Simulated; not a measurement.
H on the 1x1 (100) surface of rock-salt NbC (cut with top plane C + Nb), one in a 2x2 cell: adsorption energies (eV for each) against ½ H2(g) (plane waves, PAW). Structures relaxed with PBE; the other functionals are single points on them, with slab and gas at the same level. No dispersion, zero-point or thermal terms. Rows are starts at which the adsorbate stayed; left out, since it moved away, changed or didn't bind there, or the run didn't converge: bridge C-Nb (span 2.2 Å).

Model: 33-atom slab, 6.8 Å thick at the start under the adsorbate (thin: gaps and levels are the slab's own), 5x5x1 mesh, Fermi-Dirac 0.1 eV, dipole correction, 16 atoms held, the rest relaxed; each run with such symmetry as its start has; no spin, no spin-orbit, no U, no dispersion correction.

```tsv
site	PBE	RPBE
top C	0.30	0.38
top Nb	0.35	0.41
hollow C-C-Nb-Nb	0.85	0.97
```

RPBE moves the energies by 0.09 eV on average against PBE and puts 'top C' lowest, as PBE does.

The program is a quantum-chemistry and plane-wave code.
